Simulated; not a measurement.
System: antifluorite Be2C. Method: PBE0 (plane waves, PAW).

Output (set-up and result lines):

```
WARN output.stress: scf.convergence.dr2_threshold = 1e-7 eV (the SCF's general default) is looser than the 3e-10 eV advised for a printed stress (1e-10 eV for …
WARN output.stress: scf.exx.energy_threshold = 1e-6 eV is looser than the 3e-8 eV advised for a stress under a hybrid functional (1e-8 eV for each atom of the …
Crystal: 3 atoms, lattice volume = 20.167 Å³
Basis set: ecut = 500 eV, 531 PW (Γ), exchange–correlation on 48×48×48 points (8 copies of the dense FFT grid, shifted against one another)
Bands: 8, of which v1, the nominal top of the filled ones, is band 4 counted from 1 (3 counted from 0)
Symmetry: 48 space group operations
Space group: Fm-3m (ITA 225), of the structure as read, at distance tolerance 2.7e-5 Å
k-points: 29 of 512
Functional: x = pbe(κ = 0.804, μ = 0.2195149727645171), c = pbe(β = 0.06672455060314922), warm-up for x = 0.75 pbe(κ = 0.804, μ = 0.2195149727645171) + 0.25 exact, c = pbe(β = 0.06672455060314922)
SCF iter   1: F=—  HF=-437.167664 eV  |F-HF|=—  |Δ(HF+E_count)|=         —  Δρ=8.13e-4  dr2=2.51e-5
SCF iter   2: F=-437.167848 eV  HF=-437.167846 eV  |F-HF|=1.87e-6  |Δ(HF+E_count)|=   1.83e-4  Δρ=4.07e-4  dr2=5.83e-6
Crystal: 3 atoms, lattice volume = 20.167 Å³
Initial density: handed on by an earlier stage of this run
Functional: x = 0.75 pbe(κ = 0.804, μ = 0.2195149727645171) + 0.25 exact, c = pbe(β = 0.06672455060314922)
  ...
Crystal: 3 atoms, lattice volume = 20.167 Å³
SCF iter   2: F=—  HF=-437.691447 eV  |F-HF|=—  |Δ(HF+E_count)|=   1.23e-7  Δρ=8.44e-6  dr2=1.41e-8
SCF iter   3: F=-437.691447 eV  HF=-437.691447 eV  |F-HF|=2.07e-9  |Δ(HF+E_count)|=  2.82e-10  Δρ=4.35e-6  dr2=5.99e-9
SCF 3 converged in 3 iterations: F = -437.691447 eV  dr2 = 5.99e-9
Free energy (F): -437.691447 eV
Internal energy: -437.691447 eV  (E = F + TS)
E sigma→0 (E₀):  -437.691447 eV
Fermi energy:    10.136644 eV
--- Forces (eV/Å), atoms counted from 1 ---
  atom   1  Be    -0.00000000    -0.00000000     0.00000000
  atom   2  Be     0.00000000    -0.00000000     0.00000000
  atom   3  C     -0.00000000     0.00000000    -0.00000000
--- Stress (GPa, compression-positive) ---
       -2.190758       0.000000       0.000000
       -0.000000      -2.190758      -0.000000
        0.000000       0.000000      -2.190758
  P = ⅓ Tr σ = -2.1908 GPa (-21.908 kbar)
```

Problem. Write an input file that produces this run.

Solution. This is not unique; one that fits is 
Input:
```yaml
crystal:
  lattice:
    - [0.0, 2.1603967981, 2.1603967981]
    - [2.1603967981, 0.0, 2.1603967981]
    - [2.1603967981, 2.1603967981, 0.0]
  atoms:
    - { symbol: Be, position: [0.25, 0.25, 0.25] }
    - { symbol: Be, position: [0.75, 0.75, 0.75] }
    - { symbol: C, position: [0.0, 0.0, 0.0] }
kpoints:
  mp_grid: { grid: [8, 8, 8] }
hamiltonian:
  xc: pbe0
  pseudopotentials: { kind: paw }
  dispersion: none
scf:
  occupations: { method: gaussian, width: 0.02 }
output:
  forces: true
  stress: true
  eigenvalues: true
basis:
  ecutwfc: 500
  ecutrho_ratio: 4
  xc_grid: 2
magnetization:
  spin_polarized: false
```

The PAW data were made under PBE.

Note: cell and atoms aren't relaxed at this level (pressure -2.2 GPa).
